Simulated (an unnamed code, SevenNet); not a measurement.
## How the lattice parameter c of rutile NbO2 (high-temperature phase) moves with the method

No measured value is used here.

```
level (code)            value (Å)
----------------------  ---------
SevenNet-l3i5               2.923
LDA (unnamed code)                2.870
PBEsol (unnamed code)             2.885
PBEsol-D3(BJ) (unnamed code)      2.870
rVV10 (unnamed code)              2.954
```

The crystal itself was run without spin with LDA, PBEsol, PBEsol-D3(BJ), rVV10; a magnetic state was not tried in these runs. LDA, PBEsol, PBEsol-D3(BJ), rVV10: the run has no spin polarisation, so it can have missed a magnetic state. LDA, PBEsol, PBEsol-D3(BJ), rVV10: symmetry holds this phase in the static calculation, where it need not be a minimum. The unnamed code's density-functional and Hartree–Fock values are scalar-relativistic unless marked +SOC, with PAW data made under PBE.

Machine-learned potentials (SevenNet-l3i5) are trained on DFT data: a solid inside that data is no test of them.

The unnamed code is a first-principles code.
